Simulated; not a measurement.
A periodic model of amorphous carbon (C96): The frame is taken from the quench, at a set temperature of 300 K (mean kinetic temperature of the stretch 483 K), run with the CHGNet potential and a short-range wall. The volume is set by the preparation, not predicted. It is a model cell: composition and starting density were chosen by hand, and all elements were melted together. Levels lie close to the Fermi energy in this frame, and no moments were tried. The stretch lasted under a few ps.

```xyz
96
Lattice="9.7340 0.0000 0.0000 0.0000 9.7340 0.0000 0.0000 0.0000 9.7340" Properties=species:S:1:pos:R:3 pbc="T T T"
C      7.1866     4.0361     9.0583
C      0.1228     8.7906     5.2722
C      2.0636     5.6630     2.3932
C      0.3045     7.9018     1.4257
C      6.2804     7.1127     3.3699
C      7.3973     8.6858     9.2536
C      7.4054     5.7884     6.7189
C      0.4237     8.2403     8.8936
C      0.3574     3.6664     3.0954
C      3.9807     7.5783     7.0799
C      6.9984     1.3661     4.8027
C      2.6914     4.4132     2.8115
C      7.4832     2.5081     5.6275
C      8.4359     3.6941     1.5426
C      7.3813     4.4489     4.6265
C      8.3222     4.7733     7.3298
C      3.9942     0.0099     1.9044
C      4.6788     1.0816     5.3594
C      7.6722     9.2110     2.2896
C      6.9801     5.4776     5.3613
C      3.2076     1.8227     7.1133
C      5.3728     2.6728     7.2092
C      0.1928     8.8084     7.5956
C      1.1083     8.4276     6.4485
C      6.7693     6.8793     7.3445
C      7.5385     3.3257     0.4020
C      1.5446     6.9455     7.0382
C      7.0339     6.4455     9.6514
C      2.2603     9.3486     6.4667
C      0.9272     3.9686     8.1465
C      2.5816     9.3179     1.9532
C      2.2641     4.1824     7.8856
C      1.9004     2.6831     4.5859
C      4.8645     8.3625     4.6690
C      4.9630     4.8997     1.5618
C      5.7006     1.7298     4.4143
C      0.4073     6.5069     0.8507
C      5.4923     7.4166     5.4947
C      7.4908     3.7096     7.6631
C      0.2334     8.8831     0.3694
C      5.4167     7.2858     6.8758
C      4.4423     9.4683     5.4673
C      7.5838     8.3826     1.0857
C      0.5858     0.5611     0.5960
C      7.9044     0.2715     4.6907
C      9.7320     8.6636     3.8562
C      5.1092     2.0562     1.3147
C      8.2845     3.4301     4.9402
C      5.2750     8.1896     3.2962
C      8.4029     9.3384     3.4733
C      1.7432     3.4322     3.3986
C      0.0956     4.1991     1.8638
C      8.6781     9.3957     7.3071
C      8.6874     9.3879     5.8159
C      1.8087     0.5435     1.2100
C      6.4072     6.7120     4.7096
C      6.7628     2.9706     6.8352
C      8.9577     3.1206     3.7272
C      7.1266     7.0613     1.1767
C      8.2985     1.3052     9.2050
C      0.5732     6.1927     7.8602
C      6.6459     3.9736     3.2749
C      4.3530     4.7027     8.6456
C      0.6689     8.0884     2.7685
C      3.6218     8.8111     6.5184
C      0.4011     6.8502     9.0738
C      6.3400     1.3694     1.1741
C      1.7997     1.8411     5.4806
C      6.4730     0.2454     2.0021
C      2.2960     2.4322     9.3899
C      4.6314     3.4371     8.1665
C      7.1329     7.4262     8.6554
C      7.4085     1.8586     0.3453
C      3.8761     4.0697     2.2255
C      2.1646     8.1559     2.6983
C      5.2067     9.2783     2.4020
C      4.3936     1.9138     6.4738
C      3.1447     5.3277     7.9779
C      2.9108     6.6571     7.3393
C      0.8401     5.4009     1.5273
C      8.0267     0.0324     8.4966
C      2.7298     1.5619     0.6906
C      9.6813     4.9029     7.5533
C      2.5165     6.8839     2.6626
C      7.8917     3.3279     2.7575
C      5.5527     2.8424     3.5382
C      6.0907     4.9662     2.3934
C      5.0894     5.0878     0.1826
C      4.0045     1.2555     1.0968
C      2.1299     0.9715     6.5364
C      3.1064     2.9334     8.0731
C      6.3830     5.2167     9.4575
C      6.7139     6.3226     2.3386
C      0.9389     2.6753     9.0638
C      0.0576     1.6412     9.4200
C      4.6038     2.9010     2.3862
```

Method: PBE-D3(BJ), scalar-relativistic without spin-orbit coupling (plane waves to 420 eV, PAW). Sampling: one k-point at (1/4, 1/4, 1/4); Fermi-Dirac width 0.05 eV; no spin polarisation. One k-point is coarse where levels lie close to the Fermi energy, as here: forces can move by some tenths of an eV/Å on a denser mesh.

### Question
What static pressure (without the ions' kinetic part) does the frame have on this sampling and cutoff?

### Answer
3.35 GPa

### Question
Give the forces on the atoms.

### Answer

```tsv
atom	Fx	Fy	Fz
C1	-1.48	0.74	-1.15
C2	0.01	-1.08	0.35
C3	-0.68	-0.51	-0.34
C4	-0.22	-3.12	-1.65
C5	-0.86	0.67	2.58
C6	1.23	1.28	0.20
C7	0.08	0.59	-0.69
C8	-0.02	1.75	0.49
C9	2.93	-2.58	2.27
C10	0.12	0.96	0.84
C11	3.36	-0.76	2.65
C12	-0.20	-1.14	-0.49
C13	-1.20	-0.64	1.81
C14	-0.72	1.09	-1.42
C15	-1.51	0.71	-1.63
C16	2.88	2.08	-1.11
C17	-1.45	0.52	-1.63
C18	1.46	-0.13	-1.86
C19	0.84	1.23	-0.46
C20	-0.59	4.53	0.04
C21	-0.95	-0.23	-0.57
C22	0.18	1.86	0.57
C23	-0.61	0.13	0.62
C24	-1.68	-1.82	0.25
C25	-1.58	0.33	1.21
C26	2.90	0.57	1.71
C27	1.18	1.23	-1.19
C28	-0.08	1.56	-0.52
C29	1.45	-1.85	0.86
C30	-1.96	-2.01	-0.19
C31	2.61	0.15	0.87
C32	2.14	0.91	-0.31
C33	0.43	0.38	-1.74
C34	0.00	0.88	-1.87
C35	-2.15	-0.72	-0.43
C36	-1.86	0.90	-1.93
C37	-1.38	4.62	-3.49
C38	1.06	-0.34	-0.53
C39	-1.05	-0.37	2.20
C40	0.30	0.09	0.82
C41	0.80	-0.45	-1.97
C42	-0.97	-0.30	0.07
C43	-0.32	0.51	-1.25
C44	-1.88	-0.55	-1.97
C45	-0.17	-0.51	0.21
C46	-1.80	-0.18	-1.64
C47	-0.74	1.79	-0.18
C48	0.83	-2.39	1.89
C49	1.36	-0.14	2.82
C50	-0.38	-1.19	-0.01
C51	-0.89	1.27	2.34
C52	-2.12	2.11	-3.97
C53	3.74	-0.72	-3.16
C54	-0.33	2.45	-0.69
C55	1.58	1.61	0.51
C56	-0.22	-2.96	0.87
C57	-1.97	-2.10	-1.65
C58	-1.12	0.44	-1.61
C59	-0.66	-2.91	1.93
C60	1.73	-2.50	-1.09
C61	-0.40	0.17	-0.84
C62	-0.06	-1.81	2.13
C63	0.29	3.37	1.39
C64	0.43	2.33	3.25
C65	-1.35	1.16	0.52
C66	0.27	-1.99	1.03
C67	2.66	-0.50	0.28
C68	-1.42	-0.83	0.60
C69	-2.69	-1.48	-0.02
C70	1.76	-0.37	-0.15
C71	-1.56	-2.67	-1.45
C72	0.25	-1.86	0.47
C73	-1.10	0.70	1.16
C74	-0.72	1.42	0.19
C75	-1.30	0.40	-1.61
C76	0.47	0.89	-0.63
C77	1.31	-1.27	0.70
C78	0.53	-0.61	-0.38
C79	-1.03	-1.04	1.80
C80	0.45	-1.99	1.60
C81	-2.64	0.89	3.51
C82	-1.91	0.79	-1.58
C83	0.72	-0.94	2.48
C84	0.93	-0.95	0.26
C85	1.97	-0.34	-0.05
C86	-0.61	-0.73	0.33
C87	1.21	2.71	-0.81
C88	-1.85	-0.50	0.17
C89	-0.55	-2.10	0.90
C90	0.70	3.26	-1.22
C91	0.13	-0.16	3.09
C92	2.88	-0.06	-1.26
C93	0.93	0.49	-3.19
C94	-0.74	0.38	-1.44
C95	-0.30	-1.08	1.03
C96	2.96	-1.46	1.15
```
(forces in eV/Å)
